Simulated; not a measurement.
# ZrN under a change: pressure 50 GPa

Start from ZrN in the rock salt structure (space group Fm-3m, No. 225; a = 4.5861 Å).

Perturbation: cell and atoms relaxed at a pressure of 50 GPa.

The values are results of r2SCAN/PAW, without spin-orbit coupling, not measurements. Γ-centred 17×17×17 mesh, Fermi–Dirac width 0.05 eV.

* **Volume per atom**: 10.47 Å³ (base 12.06 Å³)
* **Density**: 8.35 g/cm³ (base 7.25 g/cm³)
* **Lattice parameter a**: 4.375 Å (base 4.586 Å)
* **Shortest interatomic distance**: 2.188 Å (base 2.293 Å)
* **Enthalpy H = E + PV relative to the base's energy**: +3.49 eV/atom
* **Band gap**: zero (base zero)

Final structure:

```xyz
2
Lattice="0.0000 2.1876 2.1876 2.1876 0.0000 2.1876 2.1876 2.1876 0.0000" Properties=species:S:1:pos:R:3 pbc="T T T"
N      0.0000     0.0000     0.0000
Zr     2.1876     2.1876     2.1876
```

Load acts through the strain it causes; cell and atoms are relaxed under it. No phonon test of stability was made. No other phases were tried under pressure. The final runs are not spin-polarised. An odd electron count without spin: ZrN.
